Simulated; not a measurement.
## A computed series for PbSe: pressure series

The parent structure is PbSe in the rock salt structure (space group Fm-3m, No. 225).

```cif
data_PbSe
_chemical_formula_sum 'Se1 Pb1'
_space_group_name_H-M_alt 'P 1'
_space_group_IT_number 1
_cell_length_a 4.39662
_cell_length_b 4.39662
_cell_length_c 4.39662
_cell_angle_alpha 60.000
_cell_angle_beta 60.000
_cell_angle_gamma 60.000
loop_
_space_group_symop_operation_xyz
  'x, y, z'
loop_
_atom_site_label
_atom_site_type_symbol
_atom_site_fract_x
_atom_site_fract_y
_atom_site_fract_z
_atom_site_occupancy
Se1 Se 0.00000 0.00000 0.00000 1
Pb1 Pb 0.50000 0.50000 0.50000 1
```

Cell and atoms are relaxed at each pressure.

Levels (PAW): PBE (420 eV, no spin-orbit coupling); r2SCAN (500 eV, no spin-orbit coupling); HSE06 (420 eV, spin-orbit coupling left out); PBE+SOC (420 eV, spin-orbit coupling included).

Band gaps by level, all at the geometries relaxed with PBE:

| case | PBE | r2SCAN | HSE06 | PBE+SOC |
|---|---|---|---|---|
| base | 0.43 eV | 0.73 eV | 0.86 eV | 0.06 eV |
| pressure 0.9 GPa | 0.38 eV | 0.67 eV | 0.79 eV | 0.11 eV |
| pressure 2.1 GPa | 0.30 eV | 0.59 eV | 0.71 eV | 0.19 eV |
| pressure 4.5 GPa | 0.17 eV | 0.45 eV | 0.55 eV | – |

Single points use the geometry relaxed with PBE. HSE06 was sampled on its mesh, a few special points and the semilocal edge points, so its gap is an upper bound. Differences between runs with and without spin-orbit coupling are approximate. Spin-orbit coupling, missing from the scalar runs, matters with Pb: it lowers the gap so far that PBE+SOC puts the band edges at L in inverted order. Pressure deepens this inversion, so the PBE+SOC gap grows while the scalar gaps shrink. The inversion at zero pressure is an error of PBE: real PbSe has a normal band order there, and its gap shrinks when pressure is first applied. Load acts through the strain it causes; cell and atoms are relaxed under it. No phonon test of stability was made. A zero or small gap of PbSe under pressure 4.5 GPa, PbSe under pressure 0.9 GPa, PbSe under pressure 2.1 GPa and PbSe can be the functional's error rather than a property of the material.
